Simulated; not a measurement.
Starting structure for a constructed model of the (100) surface of fcc Al, a pseudomorphic layer of Ir in the host's stacking (bottom of the slab: a bare face, its two planes held).

```yaml
crystal:
  lattice:
    - [2.85810, 0.00000, 0.00000]
    - [0.00000, 2.85810, 0.00000]
    - [0.00000, 0.00000, 28.00000]
  atoms:
    - { symbol: Al, position: [0.50000, 0.50000, 0.28652] }
    - { symbol: Al, position: [0.00000, 0.00000, 0.35869] }
    - { symbol: Al, position: [0.50000, 0.50000, 0.43087] }
    - { symbol: Al, position: [0.00000, 0.00000, 0.50305] }
    - { symbol: Al, position: [0.50000, 0.50000, 0.57523] }
    - { symbol: Al, position: [0.00000, 0.00000, 0.64741] }
    - { symbol: Ir, position: [0.50000, 0.50000, 0.71348] }
```

Computed with PBE (plane waves to 420 eV, PAW).

Slab: 7 atoms, 12.0 Å thick at the start; k 13x13x1, smearing 0.1 eV, dipole-corrected; 2 atoms held, the rest relaxed; held to the start's symmetry, so lower structures may exist; no spin, no spin-orbit, no U. Held atoms (counted from 1): 1, 2.

**Question.** Which atoms move most when this structure relaxes, how far, and what energy is gained?

**Answer.** the energy falls by 0.45 eV. It is one candidate, not shown to be the stable structure of the face. Moves over a fifth of the largest (Å, atoms counted from 1):

```
atom    Δx    Δy     Δz
----  ----  ----  -----
Ir7   0.00  0.00  -0.27
Al6   0.00  0.00   0.13
```

Path of the relaxation:

| step | E − E_final (eV) | largest force component (eV/Å) |
|---|---|---|
| 1 | 0.452 | 2.039 |
| 2 | 0.008 | 0.316 |
| 3 | 0.000 | 0.016 |
| 4 | 0.000 | 0.015 |
